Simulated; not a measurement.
A periodic model of amorphous In9Ga9Zn9O34H2:

```
CELL_PARAMETERS angstrom
      9.20045     0.00000     0.00000
      0.00000     9.20045     0.00000
      0.00000     0.00000     9.20045
ATOMIC_POSITIONS crystal
  In 0.71299 0.14281 0.37301
  In 0.24423 0.81059 0.02036
  In 0.76450 0.36003 0.64237
  In 0.61505 0.44501 0.28581
  In 0.04763 0.51610 0.88156
  In 0.04059 0.10003 0.54873
  In 0.74043 0.00791 0.78718
  In 0.82153 0.65821 0.99776
  In 0.09617 0.17524 0.90801
  Ga 0.28994 0.61460 0.37058
  Ga 0.39179 0.62687 0.70919
  Ga 0.97017 0.74999 0.37407
  Ga 0.43014 0.14038 0.08968
  Ga 0.83377 0.64038 0.66378
  Ga 0.60178 0.81290 0.49624
  Ga 0.35926 0.24802 0.43375
  Ga 0.90885 0.96448 0.10504
  Ga 0.57656 0.86075 0.14563
  Zn 0.10201 0.16825 0.23639
  Zn 0.37335 0.97420 0.71110
  Zn 0.45087 0.33475 0.79224
  Zn 0.11847 0.43527 0.57660
  Zn 0.08930 0.82446 0.69624
  Zn 0.95596 0.43463 0.25140
  Zn 0.73916 0.28076 0.00166
  Zn 0.27659 0.41786 0.10228
  Zn 0.29485 0.93911 0.37258
  O  0.73269 0.87358 0.01832
  O  0.94323 0.76903 0.17684
  O  0.29069 0.78715 0.78112
  O  0.44149 0.94943 0.02151
  O  0.87789 0.82297 0.75580
  O  0.78609 0.71766 0.47094
  O  0.01274 0.32713 0.74961
  O  0.81463 0.37125 0.39567
  O  0.77555 0.45949 0.11465
  O  0.86978 0.11511 0.95579
  O  0.60334 0.21863 0.16205
  O  0.91314 0.07284 0.27987
  O  0.37268 0.44357 0.29108
  O  0.09090 0.88158 0.47207
  O  0.14679 0.27280 0.44192
  O  0.31106 0.77348 0.24449
  O  0.43765 0.68041 0.50966
  O  0.35512 0.06507 0.52704
  O  0.08626 0.57488 0.37073
  O  0.32120 0.44118 0.66196
  O  0.57507 0.89374 0.67895
  O  0.07456 0.33537 0.09877
  O  0.31427 0.13358 0.25568
  O  0.11237 0.99218 0.05948
  O  0.33032 0.25620 0.95521
  O  0.53821 0.56052 0.84015
  O  0.81646 0.12517 0.58925
  O  0.14699 0.03393 0.73965
  O  0.55571 0.65390 0.15201
  O  0.59986 0.93555 0.33305
  O  0.24364 0.58420 0.97947
  O  0.04507 0.61417 0.66294
  O  0.55452 0.29583 0.46952
  O  0.63821 0.24005 0.81128
  H  0.45095 0.65979 0.17539
  H  0.50815 0.58862 0.93833
```

Computed with PBE, scalar-relativistic without spin-orbit coupling (plane waves to 420 eV, PAW). Neutral PBE cell, which sets geometry, pressure and energy: sampling: a 2×2×2 Γ-centred mesh; Fermi-Dirac width 0.02 eV; no spin polarisation. The usual formal charges leave 6 electrons over, so the level spacing at the Fermi energy parts defect or band states and needn't be the band gap.

The cell was made by melting and quenching with the CHGNet potential and then relaxed with DFT. O atoms were pushed apart under 1.9 Å during the dynamics, to hinder bonds among them. The hot cell started wider than the set density and was brought back towards it in steps. It is the lowest in DFT energy of 4 quenches. It is a model cell: composition and starting density were chosen by hand, and all elements were melted together. No dispersion term was used. Its density started from a set value of 5.96 and ended at 5.96 g/cm³. The simulated quench (nominally 350 K/ps over its main leg) is rapid and tends to freeze in more defects than a deposited or slowly cooled glass has. A cell of this size samples the disorder only roughly. The volume was held where the preparation left it.

Question: Give the pressure, the energy against reference phases and the spacing of the highest filled and lowest empty levels.

Answer: 
```yaml
Pressure on a 2×2×2 Γ-centred mesh: 4.56 GPa
Largest force and stress component on that mesh (the relaxation ran on the zone centre alone): 0.17 eV/Å and 5.1 GPa
Energy relative to spinel ZnGa2O4 + bixbyite In2O3 + wurtzite ZnO + H2 gas + tetragonal indium (lowest mix at this level among the phases computed, not always the ambient ones): 17.7 kJ/mol of atoms
Level spacing at the Fermi energy on a 2×2×2 Γ-centred mesh (PBE): within the smearing (under twice its width)
```

Question: At PBE and the zone centre, how localised are the states just below and above the Fermi level (participation number: the atoms over which a state spreads)?

Answer: The highest filled state is spread over 41.7 atoms' worth, largest on O32, with weights by element (charge in smoothed Voronoi cells) O 0.51, In 0.22, Ga 0.16. The lowest empty state is spread over 23.0 atoms' worth, largest on In5, with weights by element (charge in smoothed Voronoi cells) O 0.50, In 0.29, Ga 0.16.

The spare electrons fill defect levels or the bottom of the conduction band, and the levels at the Fermi energy are partly filled.

Bonds are counted up to In-In 3.12 Å, In-Ga 2.90 Å, In-Zn 2.90 Å, In-O 2.90 Å, In-H 2.08 Å, Ga-Ga 2.68 Å, Ga-Zn 2.68 Å, Ga-O 2.38 Å, Ga-H 1.84 Å, Zn-Zn 2.68 Å, Zn-O 2.48 Å, Zn-H 1.84 Å, O-O 1.58 Å, O-H 1.16 Å, H-H 0.90 Å. Two cations that share two anions don't count as bonded, nor two that share one unless they lie closer than In-In 3.04 Å, In-Ga 2.82 Å, In-Zn 2.82 Å, Ga-Ga 2.61 Å, Ga-Zn 2.61 Å, Zn-Zn 2.61 Å.
